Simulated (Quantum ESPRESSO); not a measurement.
Worked example: self-consistent single point of Y₂C (R-3m, 3 atoms in the cell) in Quantum ESPRESSO.

Method of the run: PBEsol, GBRV 1.5 ultrasoft (PBESOL) pseudopotentials (plane waves; Quantum ESPRESSO).

The change in words: lattice scaled by 0.97; ecutwfc: 40 Ry → 24 Ry; ecutrho: 320 Ry → 192 Ry. Reference geometry:
```
CELL_PARAMETERS angstrom
      1.81242     1.04640     5.98800
     -1.81242     1.04640     5.98800
      0.00000    -2.09280     5.98800
ATOMIC_POSITIONS crystal
  C  0.00000 0.00000 0.00000
  Y  0.25793 0.25793 0.25793
  Y  0.74207 0.74207 0.74207
```

Reference input (self-consistent single point, DFT, PBEsol, plane waves, GBRV 1.5 ultrasoft (PBESOL) pseudopotentials): ecutwfc = 40 Ry; ecutrho = 320 Ry; occupations = smearing; smearing = fd; degauss = 0.0036749 Ry; potentials = {C: c_pbesol_v1.2.uspp.F.UPF, Y: y_pbesol_v1.4.uspp.F.UPF}; K_POINTS = automatic 11 11 11 0 0 0; conv_thr = 1e-10 Ry. This run's input differs from it in these lines:

```diff
@@ -12,4 +12,4 @@
     ntyp = 2
-    ecutwfc = 40
-    ecutrho = 320
+    ecutwfc = 24
+    ecutrho = 192
     occupations = 'smearing'
@@ -25,5 +25,5 @@
 CELL_PARAMETERS {angstrom}
-   1.8124150391     1.0463983107     5.9880000000
-  -1.8124150391     1.0463983107     5.9880000000
-   0.0000000000    -2.0927966215     5.9880000000
+   1.7580427697     1.0150064663     5.8083600000
+  -1.7580427697     1.0150064663     5.8083600000
+   0.0000000000    -2.0300129326     5.8083600000
 ATOMIC_POSITIONS {crystal}
```

Output, abridged:

```
     Self-consistent Calculation

     iteration #  1     ecut=    24.00 Ry     beta= 0.70

     total energy              =    -195.94512743 Ry
     estimated scf accuracy    <       1.51110325 Ry

     iteration #  2     ecut=    24.00 Ry     beta= 0.70

     total energy              =    -195.57859180 Ry
     estimated scf accuracy    <       9.13469268 Ry

     iteration #  3     ecut=    24.00 Ry     beta= 0.70

     total energy              =    -196.82749594 Ry
     estimated scf accuracy    <       0.10298389 Ry

   [... 11 blocks of this kind left out ...]

     iteration # 15     ecut=    24.00 Ry     beta= 0.70

     total energy              =    -196.84643644 Ry
     estimated scf accuracy    <          3.8E-10 Ry

     iteration # 16     ecut=    24.00 Ry     beta= 0.70
     End of self-consistent calculation

     Number of k-points >= 100: set verbosity='high' to print the bands.

     the Fermi energy is    10.8944 ev

!    total energy              =    -196.84643644 Ry
     estimated scf accuracy    <          4.0E-12 Ry
     smearing contrib. (-TS)   =      -0.00185411 Ry
     internal energy E=F+TS    =    -196.84458233 Ry

     convergence has been achieved in  16 iterations

     Forces acting on atoms (cartesian axes, Ry/au):

     atom    1 type  1   force =     0.00000000    0.00000000    0.00000000
     atom    2 type  2   force =    -0.00000000    0.00000000   -0.00818969
     atom    3 type  2   force =     0.00000000    0.00000000    0.00818969

     Total force =     0.011582     Total SCF correction =     0.000012

          total   stress  (Ry/bohr**3)                   (kbar)     P=       38.19
   0.00019134   0.00000000  -0.00000000           28.15        0.00       -0.00
   0.00000000   0.00019134   0.00000000            0.00       28.15        0.00
  -0.00000000  -0.00000000   0.00039609           -0.00       -0.00       58.27

   JOB DONE.
```

The run converged in 16 iterations. Against the reference run the free energy goes up by 51.8 meV/atom, the pressure goes from -2.98 to 3.82 GPa and the largest force goes from 0.543 to 0.211 eV/Å. These differences mix the compression with the basis-set error of the lower cutoff, so they aren't the effect of compression alone; for that, compare both cells at the same, converged cutoff.

The starting cell comes from a database of published, mostly measured structures (it also holds non-ambient and calculated ones), without a prior relaxation at this level. For this run, on top of that: lattice scaled by 0.97.

Cost on one core of a shared machine: roughly 3 min.
